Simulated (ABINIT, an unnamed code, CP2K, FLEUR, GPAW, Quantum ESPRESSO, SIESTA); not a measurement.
**One structure in several programs: a sheet of SnS2 (3 atoms in the cell)**

Self-consistent single point.

```yaml
crystal:
  lattice:
    - [3.61142, 0.00000, 0.00000]
    - [-1.80571, 3.12758, 0.00000]
    - [0.00000, 0.00000, 16.93630]
  atoms:
    - { symbol: Sn, position: [0.00798, 0.01307, 0.50103] }
    - { symbol: S, position: [0.33630, 0.66484, 0.58658] }
    - { symbol: S, position: [0.65573, 0.32210, 0.41239] }
```

All programs got the same cell, k-point mesh and kind of occupations (in the unnamed code's words: kpoints.mp_grid.grid = 9 9 1; scf.occupations.method = fermi_dirac; scf.occupations.width = 0.136 eV); potentials, basis and cutoffs are each program's usual ones.

```
code                                                                                                                                model  largest force (eV/Å)  gap on the mesh (eV)           cutoff
----------------  -----------------------------------------------------------------------------------------------------------------------  --------------------  --------------------  ---------------
GPAW                                                                                         PBE, GPAW PAW datasets PBE (gpaw-data 1.0.1)                 0.673                     –           600 eV
Quantum ESPRESSO                                                                           PBE, GBRV 1.5 ultrasoft (PBE) pseudopotentials                 0.705                 1.615            40 Ry
FLEUR                                                         PBE, all-electron FLAPW (FLEUR, film geometry), scalar-relativistic valence                     –                 1.631  Kmax 3.9 1/bohr
SIESTA            GGA PBE, numerical atomic orbitals DZP, PseudoDojo PBE standard norm-conserving potentials (rewritten from UPF to PSML)                 1.037                 1.596      grid 350 Ry
unnamed                                                                                                                    PBE, PAW files                 0.705                 1.622           420 eV
CP2K                                                              PBE, GPW, DZVP-MOLOPT-PBE-GTH basis, GTH-PBE potentials (POTENTIAL_UZH)                 0.892                 1.460      grid 500 Ry
ABINIT                                                                                                        PBE, PAW (JTH v2.0 PBE PAW)                 0.709                 1.614            42 Ry
```

Size of the force on each atom (eV/Å):

| code | Sn1 | S2 | S3 |
|---|---|---|---|
| GPAW | 0.666 | 0.673 | 0.297 |
| Quantum ESPRESSO | 0.667 | 0.705 | 0.315 |
| SIESTA | 0.726 | 1.037 | 0.547 |
| unnamed code | 0.666 | 0.705 | 0.315 |
| CP2K | 0.666 | 0.892 | 0.447 |
| ABINIT | 0.673 | 0.709 | 0.308 |

A dash marks a value that a program does not give, or that is left out as unsure.

No gap is tabulated for GPAW: it is not read from that output, or partly filled or unconverged empty levels leave it unsure.

Gaps are read on the mesh.

The spread over the programs that give each value: largest force within 0.364 eV/Å; gap on the mesh within 0.171 eV.

The starting cell was generated: these elements placed on a structure prototype, without a prior relaxation; it need not be a known phase or ordering of this composition. Its atoms were displaced at random.

Q: Why do the programs differ, and what cannot be compared?

A: Differences of this kind can come from the potentials, where these differ, and from what each basis and cutoff leave unconverged. The zero of total energies and Fermi levels follows the potentials and each program's conventions, so they are not compared here. SIESTA and CP2K use small atom-centred bases, whose incompleteness enters pressures, forces and empty levels differently from a plane-wave cutoff. FLEUR treats all electrons, but the usual bases taken here (sphere radii, linearisation, local orbitals, empty states) were not tested for convergence, so the values are no reference for the others.

The unnamed code is an electronic-structure program.

Keys are those of the unnamed code.
